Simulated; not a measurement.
Structures of equal composition on the (000-1) surface of 4H silicon carbide (C plane on top): 2x2 C adatom at H3; 2x2 C adatom at T1; 2x2 C adatom at T4. The slabs share one bottom face, and each structure is named by its start. These are constructed structures in small cells; real faces may alloy, dewet or reconstruct in larger ones, and not all known structures of the face are among them. Slabs of about 11 Å, Fermi-Dirac smearing of 0.025 eV. Bottom of the slabs: H caps. Relaxed from the named starts with such symmetry as they have, on meshes of like density; energies extrapolated to zero smearing; no spin polarisation, no spin-orbit coupling, no U. Spin polarisation can lower structures with dangling bonds, so the order of close energies may change with it.

Computed with PBE (plane waves to 420 eV, PAW).

Task: Rank these by energy per 1x1 cell (lowest first), as PBE without spin polarisation gives it.

Result: 2x2 C adatom at H3 (0.000 eV), 2x2 C adatom at T1 (0.312 eV, no gap on the mesh), 2x2 C adatom at T4 (0.324 eV (3 C–C bonds formed), a narrow gap of 0.17 eV by band count)
